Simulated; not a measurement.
zinc blende BeS, (001) cell, strained to ZnO (held in plane at the lattice of ZnO): strain -5.29 and -5.29 % in plane, +3.93 % along the normal after relaxing.

```xyz
4
Lattice="3.2656 0.0000 0.0000 0.0000 3.2656 0.0000 0.0000 0.0000 5.0675" Properties=species:S:1:pos:R:3 pbc="T T T"
Be     0.0000     0.0000     0.0000
S      1.6328     0.0000     1.2669
Be     1.6328     1.6328     2.5337
S      0.0000     1.6328     3.8006
```

Methods: PBE (plane waves to 420 eV, PAW); PBE with spin-orbit coupling (plane waves to 420 eV, PAW); HSE06 (plane waves to 420 eV, PAW). Geometries and values that name no level are of the first. Values not marked SOC have no spin–orbit coupling; PBE gaps are too small against experiment. Its k-point mesh 10×10×6, Fermi–Dirac width 0.01 eV. HSE06 ran on meshes of its own (6×6×4); its edges and gaps are taken over the mesh and over extra points off it, mostly where PBE has its edges.

All levels ran on one geometry.

```tsv
level	mesh	gap (eV)	valence edge over the mean potential (eV)	conduction edge (eV)
PBE	10×10×6	2.54	3.57	6.11
HSE06	6×6×4	?	?	?
PBE+SOC	10×10×6	2.50	3.60	6.11
```

Q: Fill in the missing entries.

A: 
- HSE06, gap (eV): 3.47
- HSE06, valence edge over the mean potential (eV): 2.92
- HSE06, conduction edge (eV): 6.39
